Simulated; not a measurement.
Consider a (110) superlattice of 7 layers of Ge and 7 of MgS (both in the zinc blende type), in-plane lattice that of MgS; the cell holds Ge14Mg7S7 (MgS held in this type, which need not be the stable form).

Calculation: PBE (plane waves to 420 eV, PAW). Scalar-relativistic, without spin–orbit coupling; PBE gaps are too small against experiment. Its k-point mesh 8×6×1, Fermi–Dirac width 0.01 eV.

**Question.** Predict its period and gap.

**Answer.** 
```
Item                                                                                   Value
---------------------------------------------------------------------  ---------------------
period                                                                               28.56 Å
in-plane lattice vector                                                              4.029 Å
strain of bulk Ge held on this lattice, in plane and along the normal  -1.10 %, then +0.61 %
PBE gap of the superlattice over the mesh and listed points off it                   0.09 eV
```
